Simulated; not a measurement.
```yaml
crystal:
  lattice:
    - [4.05397, 0.00000, 0.00000]
    - [0.00000, 4.05397, 0.00000]
    - [0.00000, 0.00000, 35.21491]
  atoms:
    - { symbol: Zn, position: [0.00000, 0.00000, 0.99946] }
    - { symbol: Se, position: [0.50000, 0.00000, 0.04007] }
    - { symbol: Zn, position: [0.50000, 0.50000, 0.08065] }
    - { symbol: Se, position: [0.00000, 0.50000, 0.12135] }
    - { symbol: Zn, position: [0.00000, 0.00000, 0.16202] }
    - { symbol: Se, position: [0.50000, 0.00000, 0.20271] }
    - { symbol: Zn, position: [0.50000, 0.50000, 0.24339] }
    - { symbol: Se, position: [0.00000, 0.50000, 0.28407] }
    - { symbol: Zn, position: [0.00000, 0.00000, 0.32476] }
    - { symbol: Se, position: [0.50000, 0.00000, 0.36544] }
    - { symbol: Zn, position: [0.50000, 0.50000, 0.40613] }
    - { symbol: Se, position: [0.00000, 0.50000, 0.44671] }
    - { symbol: Zn, position: [0.00000, 0.00000, 0.48732] }
    - { symbol: S, position: [0.50000, 0.00000, 0.52340] }
    - { symbol: Cd, position: [0.50000, 0.50000, 0.56762] }
    - { symbol: S, position: [0.00000, 0.50000, 0.61155] }
    - { symbol: Cd, position: [0.00000, 0.00000, 0.65550] }
    - { symbol: S, position: [0.50000, 0.00000, 0.69944] }
    - { symbol: Cd, position: [0.50000, 0.50000, 0.74339] }
    - { symbol: S, position: [0.00000, 0.50000, 0.78734] }
    - { symbol: Cd, position: [0.00000, 0.00000, 0.83128] }
    - { symbol: S, position: [0.50000, 0.00000, 0.87523] }
    - { symbol: Cd, position: [0.50000, 0.50000, 0.91916] }
    - { symbol: S, position: [0.00000, 0.50000, 0.96339] }
```

Levels used, each named beside its values: PBE (plane waves to 420 eV, PAW); HSE06 (plane waves to 420 eV, PAW); HSE06 with spin-orbit coupling (plane waves to 420 eV, PAW). Geometries and values that name no level are of the first. Values not marked SOC have no spin–orbit coupling; PBE gaps are too small against experiment. Its k-point mesh 6×6×1, Fermi–Dirac width 0.01 eV. HSE06 ran on meshes of its own (5×5×4, 5×5×3, 4×4×1); its edges and gaps are taken over the mesh and over extra points off it, mostly where PBE has its edges.

This cell holds two materials in layers. Name them, and give its gap and band alignment.

A (001) superlattice of 6 double layers of ZnSe and 6 of CdS (both in the zinc blende type), in-plane lattice that of ZnSe; the first cation plane of CdS is replaced by that of ZnSe, so both interfaces are alike; the cell holds Zn7Se6S6Cd5 (CdS held in this type, which need not be the stable form). Offsets are the edge of CdS less that of ZnSe.
| Item | Value |
|---|---|
| strain of bulk CdS held on this lattice, in plane and along the normal | -3.25 %, then +4.47 % |
| PBE gap of the superlattice over the mesh and listed points off it | 0.96 eV |
| HSE06+SOC gap of the superlattice over the mesh and listed points off it | 1.81 eV |
| valence offset, CdS less ZnSe (PBE) | -0.34 eV |
| conduction offset, CdS less ZnSe (PBE) | -0.50 eV |
| alignment (PBE) | type II (staggered) |
| valence offset, CdS less ZnSe (HSE06 edges on the PBE line-up) | -0.35 eV |
| conduction offset, CdS less ZnSe (HSE06 edges on the PBE line-up) | -0.60 eV |
| alignment (HSE06 edges on the PBE line-up) | type II (staggered) |
